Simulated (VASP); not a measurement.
## Tl: transverse stress against strain

Tl (hcp, P6_3/mmc, 31.353 Å³/atom and stress up to 0.09 GPa in the relaxed cell, c along z) under a strain ε along c (axis z), the other axes held. PBE in VASP (plane waves, PAW), 480 eV, 18×18×8 Γ-centred mesh, Methfessel-Paxton smearing 0.10 eV; ions are relaxed, or left where forces stay under 0.02 eV/Å, within the symmetry of each cell. Against the start cell, which lies near the measured one, the relaxed cell differs by 9.6 % in volume and 2.2 % in c; the values below rest on it. Stress is positive for a compressed cell.

Here s stands for strain and y for stress xx.

| strain (%) | stress xx (GPa) |
|---|---|
| -1.50 | 0.44 |
| -1.00 | 0.32 |
| -0.50 | 0.20 |
| 0.00 | 0.08 |
| 0.50 | -0.05 |
| 1.00 | -0.17 |
| 1.50 | -0.27 |
| 3.00 | ? |

Taking a straight line for y over the 7 complete rows: Means: s 0, y 0.079. About the means, the sum of products is -1.6800 and the sum of squares of s is 7.0000; the slope is their ratio. Least squares gives y = 0.079 - 0.2400·s. Residuals (row less fit): 0.001, 0.001, 0.001, 0.001, -0.009, -0.009, 0.011; standard error 0.008 (degrees of freedom: 5). The slope gives the elastic constant C13 = about 24 GPa.

**Question.** What does the fit predict for y at s = 3.00, and how far is the calculated value from it?

**Answer.** y = 0.079 - 0.2400 × 3.0 = -0.641 GPa. The calculation gives -0.56 GPa, 0.081 GPa above the prediction (8.1 % of the range of y in the table). The row lies outside the fitted rows, so this is an extrapolation. From the scatter of the fitted rows alone, a prediction at this place has a standard error of 0.012 GPa, so the miss is 6.8 times that.

A polynomial of degree 2 through the 12 other runs of the series gives -0.56 there, so most of the miss is curvature that the fit leaves out. In a metal these values are sensitive to mesh and smearing; energies are taken to zero smearing, stresses follow the free energy. Spin-orbit coupling is left out, which can shift these values for the heavy elements here. Rows are the converged runs of the series near zero and its far end, less any whose ions stayed unrelaxed beside relaxed ones; series whose fitted rows scatter by over a few per cent of the range, as at a crossing or softening among them, aren't shown in this form. Most that stay on the fit to the last digits aren't either.
